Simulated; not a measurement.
Start of a relaxation of Li(Nb,Ta)O3 alloy cell Li8Nb7TaO24 (LiNbO3 type start), prepared with a machine-learned potential:

```xyz
40
Lattice="0.0000 -6.0332 -4.7037 -5.2249 3.0166 -4.7037 5.2249 3.0166 -4.7037" Properties=species:S:1:pos:R:3 pbc="T T T"
Li    -2.6034    -1.5136    -8.6751
Li     2.6033    -1.5135    -8.6751
Li     0.0000     3.0166    -8.6868
Li     0.0001     0.0105    -3.9714
Li     2.6086     1.5198    -6.3143
Li    -2.6005     1.5059    -6.3143
Li     0.0000    -3.0166    -6.3195
Li    -0.0080    -0.0091   -11.0180
Nb     2.6133     1.5104    -9.3983
Nb    -2.6110     1.5066    -9.3983
Ta     0.0000    -3.0166    -9.3612
Nb    -0.0022    -0.0003   -14.1020
Nb    -2.6013    -1.5103   -11.7397
Nb     2.6052    -1.5170   -11.7397
Nb     0.0000     3.0166   -11.7541
Nb    -0.0039     0.0106    -7.0360
O      1.9692    -3.0681    -5.5827
O      1.9720    -0.0415   -10.2975
O      4.5784     1.4563    -5.5803
O     -0.6232     1.4570    -5.5731
O     -1.0391    -1.6971   -10.2768
O     -1.0292    -4.6962    -5.5827
O     -3.6405    -0.1682    -5.5803
O      1.5905    -0.1787    -5.5938
O     -3.5625     3.2369    -5.5938
O      1.6623     3.2567    -5.5731
O     -0.9379     1.7285   -10.2840
O     -0.9400    -1.2855    -5.5827
O      0.9482     1.7554    -3.2420
O      0.9459     4.7485    -7.9376
O      3.5537     0.2147    -7.9403
O     -1.6765     0.2312    -7.9222
O     -1.9728     2.9698    -7.9376
O     -1.9745    -0.0592    -3.2185
O     -4.5752    -1.5547    -7.9403
O      0.6181    -1.5649    -7.9457
O      3.6509    -3.1887    -7.9222
O     -1.5663    -3.2072    -7.9457
O      1.0216    -1.6766    -3.2366
O      1.0270     1.3315    -7.9376
```

The numbers are results of PBE (plane waves to 420 eV, PAW), not measurements. No spin–orbit coupling; the runs are not spin-polarised. Its k-point mesh 3×3×3, Fermi–Dirac width 0.01 eV.

Held fixed: nothing of the cell; free forces relaxed under 0.03 eV/Å.

Q: What does it relax into, and how much energy is released?

A: The energy falls by 0.171 eV, and the end has space group R3, which the start had and the run cannot lower.

```xyz
40
Lattice="0.0000 -5.9940 -4.6690 -5.1909 2.9970 -4.6690 5.1909 2.9970 -4.6690" Properties=species:S:1:pos:R:3 pbc="T T T"
Li    -2.5967    -1.4979    -8.6069
Li     2.5966    -1.4977    -8.6069
Li     0.0000     2.9970    -8.6163
Li     0.0001    -0.0014    -3.9379
Li     2.5933     1.5072    -6.2649
Li    -2.5868     1.4961    -6.2649
Li     0.0000    -2.9970    -6.2436
Li    -0.0064    -0.0063   -10.9339
Nb     2.5954     1.4985    -9.3342
Nb    -2.5954     1.4986    -9.3342
Ta     0.0000    -2.9970    -9.2840
Nb     0.0000    -0.0001   -14.0032
Nb    -2.5756    -1.5024   -11.6553
Nb     2.5822    -1.5138   -11.6553
Nb     0.0000     2.9970   -11.6691
Nb    -0.0066     0.0192    -6.9862
O      1.9503    -3.0361    -5.5416
O      1.9514    -0.0356   -10.2168
O      4.5470     1.4582    -5.5433
O     -0.6323     1.4512    -5.5411
O     -1.0225    -1.6765   -10.2101
O     -1.0090    -4.6665    -5.5416
O     -3.6061    -0.1714    -5.5433
O      1.5889    -0.1737    -5.5478
O     -3.5403     3.2063    -5.5478
O      1.6548     3.2223    -5.5411
O     -0.9409     1.7102   -10.2124
O     -0.9413    -1.2884    -5.5416
O      0.9489     1.7213    -3.2123
O      0.9427     4.7072    -7.8812
O      3.5375     0.2105    -7.8801
O     -1.6558     0.2167    -7.8744
O     -1.9524     2.9583    -7.8812
O     -1.9553    -0.0438    -3.2054
O     -4.5465    -1.5371    -7.8801
O      0.6303    -1.5374    -7.8813
O      3.6111    -3.1699    -7.8744
O     -1.5792    -3.1810    -7.8813
O      1.0090    -1.6703    -3.2110
O      1.0098     1.3255    -7.8812
```
